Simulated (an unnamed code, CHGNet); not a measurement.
# How the formation enthalpy of cubic perovskite CsPbCl3 (cubic high-temperature phase) moves with the method

No measured value is used here.

```csv
level (code),value (eV/atom)
CHGNet 0.3.0 (CHGNet),-1.893
LDA (unnamed code),-1.651
PBE (unnamed code),-1.566
rVV10 (unnamed code),-1.702
r²SCAN (unnamed code),-1.767
HSE06 (unnamed code),-1.616
PBE0 (unnamed code),-1.630
```

Density-functional levels without +SOC have no spin–orbit coupling, which shifts binding energies of heavy elements. CHGNet 0.3.0: a reference is a gas molecule, outside the model's training data. CHGNet 0.3.0, LDA, PBE, rVV10, r²SCAN, HSE06: the relaxation could not lower the start's symmetry, so the cell can be a saddle point above a distorted one. CHGNet 0.3.0: the energies of CHGNet 0.3.0 hold corrections fitted to measured formation enthalpies. HSE06, PBE0: hybrids on metals are sensitive to the k mesh and can open a false gap. Values are at the level's own equilibrium cell; PBE0 at the r²SCAN cell. The unnamed code's density-functional and Hartree–Fock values are scalar-relativistic unless marked +SOC, with PAW data made under PBE.

Machine-learned potentials (CHGNet 0.3.0) are trained on DFT data, which may include these solids.

The unnamed code is a program for electronic structure.
